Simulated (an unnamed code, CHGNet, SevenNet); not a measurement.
## Equilibrium volume per atom of YGe (Cmcm, No. 63, 4 atoms in the cell; start mp-9971) at several levels of theory

No measured value is used here.

| level (code) | value (Å³/atom) |
|---|---|
| CHGNet-r²SCAN | 23.04 |
| SevenNet-0 | 23.06 |
| SevenNet-l3i5 | 22.99 |
| LDA (unnamed code) | 21.41 |
| PBE (unnamed code) | 22.91 |
| PBEsol (unnamed code) | 22.02 |
| PBE-D3(BJ) (unnamed code) | 22.13 |
| PBE-D4 (unnamed code) | 22.29 |
| r²SCAN (unnamed code) | 22.73 |
| r²SCAN-D4 (unnamed code) | 22.55 |
| r²SCAN+rVV10 (unnamed code) | 22.51 |

The crystal itself was run without spin with LDA, PBE, PBEsol, PBE-D3(BJ), PBE-D4, r²SCAN, r²SCAN-D4, r²SCAN+rVV10; a magnetic state was not tried in these runs. CHGNet-r²SCAN, SevenNet-0, SevenNet-l3i5, LDA, PBE, PBEsol, PBE-D3(BJ), PBE-D4, r²SCAN, r²SCAN-D4, r²SCAN+rVV10: the relaxation could not lower the start's symmetry, so the cell can be a saddle point above a distorted one. The unnamed code's density-functional and Hartree–Fock values are scalar-relativistic unless marked +SOC, with PAW data made under PBE.

Machine-learned potentials (CHGNet-r²SCAN, SevenNet-0, SevenNet-l3i5) are trained on DFT data: a solid inside that data is no test of them.

A start named mp-… is a Materials Project structure, which need not be a measured phase.

The unnamed code is an electronic-structure program.
